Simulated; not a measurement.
# Response to strain in SnO2

Consider SnO$_{2}$ in the rutile structure (space group P4_2/mnm, No. 136).

```
SnO2
1.0
    4.76918     0.00000     0.00000
    0.00000     4.76918     0.00000
    0.00000     0.00000     3.21200
Sn O
2 4
Cartesian
  0.00000   0.00000   0.00000
  2.38459   2.38459   1.60600
  1.46067   1.46067   0.00000
  3.84526   0.92392   1.60600
  0.92392   3.84526   1.60600
  3.30851   3.30851   0.00000
```

Cartesian axes are those of the cell as printed.

Strains are applied to the cell and any free atomic positions relax.

Computed with an electronic-structure code, PBEsol, PAW, cutoff 420 eV, without spin-orbit coupling.

Notes on the quantities. pressure: mean of the normal stresses, compression positive; energy relative to the base: free energy F.

```tsv
variant	volume per atom	band gap	pressure	energy relative to the base
base	12.18 Å³	0.92 eV	0.0 kbar	0 meV/atom
uniaxial strain ε_xx = +0.60 %	12.25 Å³	0.86 eV	-10.5 kbar	+0.3 meV/atom
uniaxial strain ε_xx = +1.20 %	12.32 Å³	0.81 eV	-20.6 kbar	+1.2 meV/atom
uniaxial strain ε_xx = +1.80 %	12.40 Å³	0.76 eV	-30.3 kbar	+2.7 meV/atom
uniaxial strain ε_xx = +2.40 %	12.47 Å³	0.72 eV	-39.6 kbar	+4.8 meV/atom
uniaxial strain ε_xx = +3.00 %	12.54 Å³	0.67 eV	-48.6 kbar	+7.5 meV/atom
```

No phonon test of stability was made.
